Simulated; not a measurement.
Reference: C (Fd-3m), PBE, rigid bands (plane waves, PAW, scalar-relativistic); axes and stresses refer to this cell.

```
CELL_PARAMETERS angstrom
      0.00000     1.77690     1.77690
      1.77690     0.00000     1.77690
      1.77690     1.77690     0.00000
ATOMIC_POSITIONS crystal
  C  0.00000 0.00000 0.00000
  C  0.25000 0.25000 0.25000
```

Seebeck coefficient, p-type 1e19 cm⁻³: 335 μV/K
hole conductivity mass: 0.49 mₑ
band gap: 4.16 eV

Question: Change: uniaxial stress along [110] of -11 GPa (compression positive). What happens to Seebeck coefficient, p-type 1e19 cm⁻³, hole conductivity mass, band gap?

Answer: Seebeck coefficient, p-type 1e19 cm⁻³ drops to 282 μV/K; hole conductivity mass moves little, to 0.49 mₑ; band gap falls to 3.98 eV.

Masses are for dilute carriers at 300 K, harmonic means over directions unless an axis is named. Seebeck coefficients are for the stated density at 300 K, with one relaxation time for all states and whether or not that doping can be reached. Spin-orbit coupling is left out unless a row names it. Stresses and pressures are the targets of the relaxation.  The structure type is held under load, also where the real crystal would transform.
